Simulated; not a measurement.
**Worked sum: formation energy of TaTe (Cmcm) from the elements**

This concerns the formation energy of TaTe (Cmcm) from the elements. Reaction: Te (P3₁21) + Ta (bcc) → TaTe (Cmcm). A negative value means that the right-hand side lies lower. The value is per atom of the solid.

TaTe (Cmcm), 4 atoms in the cell; this is a structure built by hand that this text hasn't matched to a measured one; metallic (partly filled levels) with PBE. Conventional cell: a = 3.5271 Å, b = 10.1185 Å, c = 4.6981 Å, α = β = γ = 90.00°.

The program with PAW potentials; structures come from PBE+D3(BJ) relaxations, nuclei static, no net charge. The program runs with its default PAW set. The runs are scalar-relativistic, without spin-orbit coupling.

Total energies of the cells in eV, at zero smearing width. They compare only within one column; the weights balance every element.

| cell | atoms | weight | PBE+D3(BJ) |
|---|---|---|---|
| TaTe (Cmcm) | 4 | +3/2 | -33826.44645 |
| Te (P3₁21) | 3 | −1 | -20941.18671 |
| Ta (bcc) | 1 | −3 | -9932.91363 |

PBE+D3(BJ): 3/2 × (-33826.44645) − (-20941.18671) − 3 × (-9932.91363) = 0.258 eV; dividing by 6 atoms gives 0.04 eV/atom.

What follows from the PBE+D3(BJ) value: A formula unit of TaTe has 2 atoms, so it forms with 0.0430 × 2 = 0.086 eV, or 8.3 kJ/mol at 96.485 kJ/mol per eV.
